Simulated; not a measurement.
**Input and output of a self-consistent single point for BaMg2Sb2 (P3m1, 5 atoms in the cell) (unnamed code)**

Computed with PBEsol, default PAW files made with PBE (plane waves; the unnamed code).

This input was run:

Unnamed-code input:
```yaml
crystal:
  lattice:
    - [4.78414400, 0.00000000, 0.00000000]
    - [-2.39207200, 4.14319100, 0.00000000]
    - [0.00000000, 0.00000000, 8.18128200]
  atoms:
    - { symbol: Ba, position: [0.00000000, 0.00000000, 0.00611200] }
    - { symbol: Mg, position: [0.66666700, 0.33333300, 0.37666000] }
    - { symbol: Mg, position: [0.33333300, 0.66666700, 0.62334000] }
    - { symbol: Sb, position: [0.66666700, 0.33333300, 0.73051000] }
    - { symbol: Sb, position: [0.33333300, 0.66666700, 0.26949000] }
basis:
  ecutwfc: 420.0 eV
kpoints:
  mp_grid: { grid: [6, 6, 3] }
hamiltonian:
  xc: pbesol
  pseudopotentials: { kind: paw }
scf:
  occupations: { method: fixed }
output:
  forces: true
  eigenvalues: true
  stress: true
```

Output (repeated stretches shortened):

```
WARN the atoms were moved onto the symmetric positions of the space group found under crystal.symmetry.tolerance 1.0e-5 (fractional …
WARN dft: RAYON_NUM_THREADS=1 ignored (pool sized by the plan → 1); use --threads N
Pseudopotentials: kind: paw
Pseudopotential: Ba, paw, valence charge 10
Pseudopotential: Mg, paw, valence charge 10
Pseudopotential: Sb, paw, valence charge 15
Crystal: 5 atoms, lattice volume = 162.166 Å³
Basis set: ecut = 420 eV, 3129 PW (Γ), exchange–correlation on 64×64×120 points (8 copies of the dense FFT grid, shifted against one another)
Bands: 36, of which v1, the nominal top of the filled ones, is band 30 counted from 1 (29 counted from 0)
Symmetry: 6 space group operations
Space group: P3m1 (ITA 156), of the structure as read, at distance tolerance 5.5e-5 Å
k-points: 17 of 108 (time reversal used)
PAW frozen core: Ba, regenerated for the run's functional, and the local potential with it
PAW frozen core: Mg, regenerated for the run's functional, and the local potential with it
PAW frozen core: Sb, regenerated for the run's functional, and the local potential with it
Initial density: superposition of atomic densities (neutral atoms: chi_scale 0, normalization atom), corrected by the library's trained network
Initial wavefunctions: pseudopotential atomic-orbital guess
Eigensolver: davidson
Functional: x = pbesol(κ = 0.804, μ = 0.12345679012345678), c = pbesol(β = 0.046)
SCF iter   1: F=—  HF=-22506.802382 eV  |F-HF|=—  |Δ(HF+E_count)|=         —  Δρ=2.82e-3  dr2=2.05e-2  ethr=1.77e-3  ⟨swp⟩=5.1  Hψ=2321  notcnv=0  defer=59
all-band conjugate gradients solve this SCF's bands
preconditioner: auto → Resta (q_TF=auto, 2.312 Å⁻¹)
SCF iter   2: F=—  HF=-22506.797176 eV  |F-HF|=—  |Δ(HF+E_count)|=   5.21e-3  Δρ=1.37e-3  dr2=5.03e-3  ethr=3.41e-5  ⟨swp⟩=3.1  Hψ=1286  notcnv=0  defer=68
SCF iter   3: F=—  HF=-22506.796581 eV  |F-HF|=—  |Δ(HF+E_count)|=   5.95e-4  Δρ=3.32e-4  dr2=3.76e-4  ethr=8.39e-6  ⟨swp⟩=3.0  Hψ=863  notcnv=0  defer=68
SCF iter   4: F=—  HF=-22506.796641 eV  |F-HF|=—  |Δ(HF+E_count)|=   6.07e-5  Δρ=9.72e-5  dr2=9.47e-5  ethr=6.26e-7  ⟨swp⟩=2.0  Hψ=899  notcnv=0  defer=68
SCF iter   5: F=—  HF=-22506.796676 eV  |F-HF|=—  |Δ(HF+E_count)|=   3.50e-5  Δρ=3.51e-5  dr2=3.73e-6  ethr=1.58e-7  ⟨swp⟩=2.0  Hψ=903  notcnv=0  defer=56
SCF iter   6: F=—  HF=-22506.796680 eV  |F-HF|=—  |Δ(HF+E_count)|=   3.21e-6  Δρ=1.30e-5  dr2=3.82e-7  ethr=6.22e-9  ⟨swp⟩=2.1  Hψ=1005  notcnv=0  defer=57
SCF iter   7: F=-22506.796680 eV  HF=-22506.796680 eV  |F-HF|=2.10e-8  |Δ(HF+E_count)|=   2.96e-7  Δρ=3.92e-6  dr2=7.20e-8  ethr=1.67e-10  ⟨swp⟩=13.9  Hψ=4203  notcnv=0
SCF 1 converged in 7 iterations: F = -22506.796680 eV  dr2 = 7.20e-8
SCF converged after 7 iterations
Free energy (F): -22506.796680 eV
Harris-Foulkes:  -22506.796680 eV  (|F-HF|=2.10e-8)
Internal energy: -22506.796680 eV  (E = F + TS)
E sigma→0 (E₀):  -22506.796680 eV
Fermi energy:    6.701797 eV
--- Per-component energies (eV) ---
  E_band       = -1148.663414
  E_kinetic    = 736.193687
  E_local      = -7595.240665  (includes V_loc(G=0)·N_el)
  E_nonlocal   = 980.874355
  E_hartree    = 3109.388663
  E_xc         = -499.187249
  E_vxc        = -403.427400  (∫ρ·V_xc dr)
  E_paw        = -14705.941763  (= ΣΔE_a)
  E_vpaw       = -1085.840827  (= ΣTr[D̂ρ^β])
  E_aug_tail   = -0.000011  (compensation charges beyond the density's cutoff)
  E_ewald      = -4533.816569
  E_core_change = 0.932872  (= ΣΔE_core)
  E_smearing   = -0.000000  (= −TS)
  E_closure    = -0.000000  (closes the sum)
  Σ components = -22506.796680   (vs F -22506.796680, Δ=0.00e0)
--- Forces (eV/Å), atoms counted from 1 ---
  atom   1  Ba     0.00000000     0.00000000    -0.19860137
  atom   2  Mg     0.00000000     0.00000000     0.03841831
  atom   3  Mg    -0.00000000    -0.00000000     0.10119930
  atom   4  Sb     0.00000000     0.00000000     0.18405607
  atom   5  Sb    -0.00000000    -0.00000000    -0.12506617
  max |Σ_I F_I| component: 6.14e-6 eV/Å
--- Stress (GPa, compression-positive) ---
       -0.809258       0.000000       0.000000
        0.000000      -0.809258       0.000000
        0.000000       0.000000      -0.964846
  P = ⅓ Tr σ = -0.8611 GPa (-8.611 kbar)
  The stress holds the Pulay correction. Without it, at fixed plane waves, as pw.x and ABINIT print it: P = -0.8738 GPa
--- Band table (eV; the first three rows and the last of 17) ---
  k-point 0: bands = ["-68.7838", "-68.7278", "-35.7249", "-35.7245", "-35.7245", "-35.6715", "-35.6670", "-35.6670", "-20.9704", "-20.9493", "-20.9493", "-20.9409", "-20.9315", "-20.9315", "-20.8624", "-20.8624", "-20.8595", "-20.8465", "-20.8465", [...]
  k-point 1: bands = ["-68.7838", "-68.7278", "-35.7249", "-35.7245", "-35.7245", "-35.6715", "-35.6670", "-35.6670", "-20.9703", "-20.9493", "-20.9493", "-20.9409", "-20.9315", "-20.9315", "-20.8624", "-20.8624", "-20.8595", "-20.8465", "-20.8465", [...]
  k-point 2: bands = ["-68.7838", "-68.7278", "-35.7249", "-35.7246", "-35.7245", "-35.6715", "-35.6670", "-35.6670", "-20.9853", "-20.9491", "-20.9419", "-20.9374", "-20.9314", "-20.9280", "-20.8623", "-20.8601", "-20.8582", "-20.8464", "-20.8463", [...]
  k-point 16: bands = ["-68.7838", "-68.7278", "-35.7249", "-35.7246", "-35.7246", "-35.6715", "-35.6671", "-35.6670", "-21.0089", "-20.9492", "-20.9408", "-20.9339", "-20.9315", "-20.9122", "-20.8625", "-20.8591", "-20.8485", "-20.8463", [...]
```

The run converged in 7 iterations.

The starting cell comes from a database of computed structures (which also holds hypothetical and non-ambient phases and stackings), without a prior relaxation at this level. Its lattice was rescaled by up to half a per cent. One atom was moved a little off its site on purpose. Spin-orbit coupling is off. The unnamed code's pressure includes its estimate of the finite-basis (Pulay) stress.
